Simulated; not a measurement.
Consider this model of amorphous Si₄₅O₉₁H₂.

```xyz
138
Lattice="12.4660 0.0000 0.0000 0.0000 12.4660 0.0000 0.0000 0.0000 12.4660" Properties=species:S:1:pos:R:3 pbc="T T T"
Si     9.3638     9.2910     3.0574
Si     0.7977     2.9458     2.3529
Si     4.3404     6.7653     9.7737
Si    12.0598     8.0080    11.9202
Si    12.4210    11.0839     5.2964
Si     2.9688    11.0921    12.3813
Si     2.8738     5.5496     5.1783
Si    12.2434     5.4051     1.3393
Si     6.8153     2.5372     6.6075
Si     7.2985     8.6608     0.6855
Si     8.7879     2.3897     9.0189
Si     6.9403    12.2683     4.9535
Si     0.8310     0.7391     0.3823
Si     6.2715     2.4699    10.8076
Si     6.9717     3.3427     1.0934
Si     5.6852    11.2585     0.6730
Si     5.5147     0.7299     8.7081
Si     5.6779     6.0543     0.1888
Si    12.4130     6.0217     4.5322
Si     4.3075     6.5329     2.8639
Si    11.1905    11.0715    12.3312
Si    11.9407     3.6039     6.0514
Si     2.5981     1.3663     8.5398
Si     2.6358     8.7390     1.7671
Si     6.5896     0.4777     2.0398
Si     6.5100     5.4844     5.1212
Si     4.9081     7.3071     6.7501
Si     2.3382     2.8418     4.9564
Si     9.3880     4.8784     0.6333
Si    10.0241    11.8516     9.6244
Si     6.4215    10.3967     8.1855
Si     0.9729     2.7311    10.5972
Si    11.2312     9.9020     7.6116
Si    10.4433     2.5117     3.9470
Si     2.3094     8.5051    11.2524
Si    10.5073     7.5072     9.4123
Si     2.4324     0.0892     5.7999
Si     4.6275    10.3165     6.1435
Si     3.5606     3.8046     9.7705
Si     8.1842     9.2559    10.1551
Si     8.5886     9.8405     5.9187
Si     8.3566     4.8089     3.1659
Si    11.2816     4.3647     9.0259
Si    12.3058     8.6581     3.4239
Si     9.8005    12.0274     4.2832
O      1.1668     1.4882     1.7678
O      7.1402    12.1036     0.6764
O      6.4421     3.9381     5.8174
O      4.7234     8.7126     5.8486
O     12.4004     3.9181    10.1346
O      5.2415     6.5242    11.1227
O      8.5688     9.0172     4.5179
O      6.7791     2.0345     2.2195
O      6.3104     4.5945     0.1163
O      2.9927     5.9118     3.5921
O      2.8370    10.3363     1.3923
O      9.9956     9.5269     6.6014
O      7.4016     9.7416     7.0044
O      4.4953     5.9841     1.3454
O      5.9973     0.9696    10.2221
O      1.1729     8.4747     2.4885
O      9.3567     0.8502     9.3208
O      8.9277     5.7172    11.7866
O     11.4138     4.9588     5.2500
O      2.4058     3.4801    10.9034
O      5.0322     3.4185    10.3109
O     11.8343     9.5487    12.4319
O      2.3261    10.1346    11.2320
O      8.9492     8.0518     9.3152
O     10.8463     2.4957     5.5394
O     10.8602    11.3106     8.3317
O     12.2500     5.7932     2.9290
O      3.2886    11.1578     5.7952
O      3.3529     4.0097     5.4642
O      5.8047    11.2062     5.3742
O      3.9131     0.4164     8.8456
O      6.7075     7.1751     0.7741
O      7.2469    12.2376     3.3824
O     12.3593     6.8542     0.5682
O      4.8582    10.2786     7.7604
O      9.1624     5.7067     2.0623
O      5.1109    12.1760     1.9422
O      1.9686     0.6036     7.2610
O      8.3326     8.8682     1.9135
O     11.0005    11.8811     5.3388
O     12.2298     7.6323     4.7009
O     11.0887    11.7969    10.8579
O      9.7789     1.0265     3.6511
O      8.0340     8.8689    11.7105
O      6.9159     1.3017     5.5063
O      3.1466     2.9198     8.4352
O      3.5599     5.3833     9.3892
O      8.4848    11.5539     5.4166
O      9.2757     3.5536     3.6450
O      6.6946     9.5358     9.5270
O      8.9026    10.7055     9.9447
O      6.5780    12.0229     8.2028
O      3.2990     7.9500    10.1287
O     11.7689     2.8027     3.0352
O     12.1847    12.0592     0.6958
O      1.2827     5.6956     5.4017
O      5.0198     7.3410     8.3844
O      1.0725    12.2018     5.0171
O      0.9047     4.2018     1.2879
O      6.2957     6.5539     6.3342
O      1.3190     1.4962     9.5491
O      6.3937     2.2464    12.3804
O      3.8729     8.1437     2.6795
O     10.7551     7.6046    11.0320
O      7.6563     2.9102    10.0546
O      8.0089     5.6643     4.5196
O      3.6019     6.4615     6.2945
O      9.7204    10.8908     3.1628
O      5.4658     6.0861     3.9611
O      0.0810    10.2161     6.6853
O     11.4253     8.5940     8.5749
O     10.8519     5.9651     8.9988
O      6.9583     4.3490     2.5056
O     10.9996     4.6412     0.6400
O      6.0466     9.6913     0.8619
O      1.9731     3.2095     3.4289
O      0.8229     7.9884    10.8602
O     12.4548    10.1528     3.9972
O      2.6499     7.9840     0.3052
O      4.5453    11.3278    11.9857
O      8.6137     3.4511     0.7011
O      2.2075     0.0491    12.3238
O      9.7142    10.9172     0.4909
O      0.9320     2.9091     5.7824
O      8.2191     2.5482     7.4678
O      0.3156     1.9166    11.8413
O      3.1056     1.3898     5.0731
O     10.7952     8.5522     2.7613
O      9.9879     3.4394     9.2343
O     11.9429     3.9705     7.6095
O      5.6767     1.9941     7.6612
H      8.9940    11.5756     0.4317
H      9.4737     6.5108    11.6245
```

These are PBE, scalar-relativistic without spin-orbit coupling (plane waves to 420 eV, PAW) values and carry that method's errors.

The cell was melted and quenched by ab initio molecular dynamics and then relaxed. The hot cell started wider than the set density and was brought back towards it in steps. It is a model cell: composition and starting density were chosen by hand, and all elements were melted together. No dispersion term was used. Its density started from a set value of 2.33 and ended at 2.33 g/cm³. Cooling (nominally 560 K/ps over its main leg) ran many orders faster than in experiment, which tends to leave more defects and strain. A cell of this size samples the disorder only roughly. The volume was held where the preparation left it, at a PBE pressure of 1.2 GPa. Stress components on the final sampling reach 2.5 GPa.

Neighbours within Si-Si 2.60 Å, Si-O 1.94 Å, Si-H 1.70 Å, O-O 1.58 Å, O-H 1.16 Å, H-H 0.90 Å count as bonded. Two cations that share two anions don't count as bonded, nor two that share one unless they lie closer than Si-Si 2.38 Å.

Question: Give the coordination numbers, mean bond lengths and angles.

Answer: 
```
Property                                                          Result
---------------------------------  -------------------------------------
Mean coordination of Si by anions             4.02 (44 with 4, 1 with 5)
Mean coordination of O                        2.01 (90 with 2, 1 with 3)
Mean coordination of H                                   1.00 (2 with 1)
Mean Si-O bond                     1.639 Å (spread 0.031 Å, 181 counted)
Mean O-H bond                        0.977 Å (spread 0.000 Å, 2 counted)
Bond angle at Si                                mean 109.3°, spread 7.7°
Bond angle at O                                mean 137.3°, spread 17.7°
```

Question: Which atoms depart from the most common coordination of their element?

Answer: Si15 has 5 (O126 1.69 Å, O107 1.71 Å, O54 1.72 Å, O118 1.73 Å, O53 1.74 Å); O93 has 3 (Si12 1.76 Å, Si41 1.79 Å, Si45 1.80 Å).

Question: List the pairs of like atoms that count as bonded by the rules above.

Answer: There are none by these rules.
